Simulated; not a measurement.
Take Ag in the fcc (Cu type) structure (space group Fm-3m, No. 225; a = 4.1043 Å; relaxed with 0.1 eV smearing) as the base. Axes: x, y, z lie along the cube axes.

Computed with r2SCAN (plane waves to 500 eV, PAW, no spin-orbit coupling).

Strains are applied to the cell and any free atomic positions relax; under biaxial strain the out-of-plane vector relaxes too; under stress the whole cell relaxes.

One change was made to it. Results:

The shortest interatomic distance falls by 0.022 Å to 2.880 Å; the energy rises by 1.7 meV/atom.

**Question.** Which change produced these results?
A. strain tensor (xx, yy, zz, yz, xz, xy) = (−2.46, +0.38, +0.91, +1.28, +0.31, −0.76) %
B. uniaxial strain ε_xx = +3.05 %
C. uniaxial stress, 3 GPa tension along x
D. biaxial strain −1.12 %, plane normal [001], relaxed out of plane
E. uniaxial strain ε_zz = −1.55 %

**Answer.** E, uniaxial strain ε_zz = −1.55 %. For comparison, the shortest interatomic distance in the other runs: biaxial strain −1.12 %, plane normal [001], relaxed out of plane gives 2.870 Å; uniaxial stress, 3 GPa tension along x gives 2.843 Å; strain tensor (xx, yy, zz, yz, xz, xy) = (−2.46, +0.38, +0.91, +1.28, +0.31, −0.76) % gives 2.851 Å; uniaxial strain ε_xx = +3.05 % gives 2.902 Å.

Stability under load was not tested beyond the relaxation.

The program is an electronic-structure code.
